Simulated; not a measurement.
Formation energy of the localised charge states of K on the Cl site in KCl (Fm-3m) (start: the Cl site; 64-site cell, 2×2×2 shifted sampling) against the Fermi level, K-rich (Δμ(Cl) = -4.00 eV, Δμ(K) = 0.00 eV; only phases computed here count, gases as isolated molecules at 0 K). The numbers are results of PBE, PAW (plane waves to 420 eV), not measurements.

Charges with a result: +2, +1, 0, −1. Others weren't obtained, and one of them could lie lower, also by skipping a charge.

Details: 64-site cell; 2×2×2 shifted k-points; host gap 5.05 eV; charged states image-corrected; corrections reach 1.1 eV, so highly charged states may be off by several tenths; flagged in the runs: a doubtful potential alignment.

Left out: charge 0 (carrier in host band states); charge −1 (carrier in host band states).

```json
[
 {"E_F − E_VBM (eV)": "0.00", "q = +2": "-5.54", "q = +1": "-2.39"},
 {"E_F − E_VBM (eV)": "0.63", "q = +2": "-4.28", "q = +1": "-1.76"},
 {"E_F − E_VBM (eV)": "1.26", "q = +2": "-3.01", "q = +1": "-1.12"},
 {"E_F − E_VBM (eV)": "1.89", "q = +2": "-1.75", "q = +1": "-0.49"},
 {"E_F − E_VBM (eV)": "2.53", "q = +2": "-0.49", "q = +1": "0.14"},
 {"E_F − E_VBM (eV)": "3.16", "q = +2": "0.78", "q = +1": "0.77"},
 {"E_F − E_VBM (eV)": "3.79", "q = +2": "2.04", "q = +1": "1.40"},
 {"E_F − E_VBM (eV)": "4.42", "q = +2": "3.30", "q = +1": "2.03"},
 {"E_F − E_VBM (eV)": "5.05", "q = +2": "4.57", "q = +1": "2.67"}
]
```

Crossings of the lowest lines: (+2/+1) at 3.15 eV.
